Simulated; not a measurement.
The parent structure is Pd in the fcc (Cu type) structure (space group Fm-3m, No. 225).

```yaml
crystal:
  lattice:
    - [0.00000, 1.97138, 1.97138]
    - [1.97138, 0.00000, 1.97138]
    - [1.97138, 1.97138, 0.00000]
  atoms:
    - { symbol: Pd, position: [0.00000, 0.00000, 0.00000] }
```

Cartesian axes are those of the cell as printed.

All numbers come from plane-wave PAW DFT at the PBE level (unnamed code 420 eV), spin-orbit coupling left out.

Base values:

| Item | Result |
|---|---|
| Shortest interatomic distance | 2.788 Å |

Perturbation: uniaxial stress, 8 GPa compression along x; all other stress components relax to zero.

Q: What happens to the energy relative to the base and shortest interatomic distance?

A: The energy increases by 60 meV/atom; the shortest interatomic distance falls by 0.080 Å (2.788 Å → 2.708 Å).

Without a gap, meshes like the base's 20×20×20 leave anisotropic stresses uncertain by several tenths of a GPa, and small strain energies with them. Load acts through the strain it causes; cell and atoms are relaxed under it. Stability under load was not tested beyond the relaxation. The final runs are not spin-polarised. Under uniaxial stress, 8 GPa compression along x the cell changed shape so far that it is another structure.
